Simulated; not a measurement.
The reference is CdSe in the wurtzite structure (space group P6_3mc, No. 186; a = 4.383 Å, c = 7.154 Å).

The values are results of PBE/PAW, spin-orbit coupling left out, not measurements.

For the base:

- Gap character = direct at Γ

It is then changed as follows: hole doping at 3.0×10^21 cm⁻³ (0.357 per cell), with a uniform compensating background at fixed cell and a 300 K Fermi–Dirac width.

Problem. What happens to the Fermi level from band edge?

Solution. The Fermi level relative to the doped band's edge (positive inside the band; to 0.05 eV) comes out as +0.35 eV.

Problem. Predict the new largest internal atomic displacement.

Solution. The largest internal atomic displacement amounts to 0.002 Å.

Problem. What does the calculation give for the gap character after the change?

Solution. The gap character stays direct at Γ.

Carriers are added with a uniform compensating background; total energy and stress of such cells depend on the potential's zero and are not compared. Each relaxation kept the symmetry of its starting cell; stability was not tested.
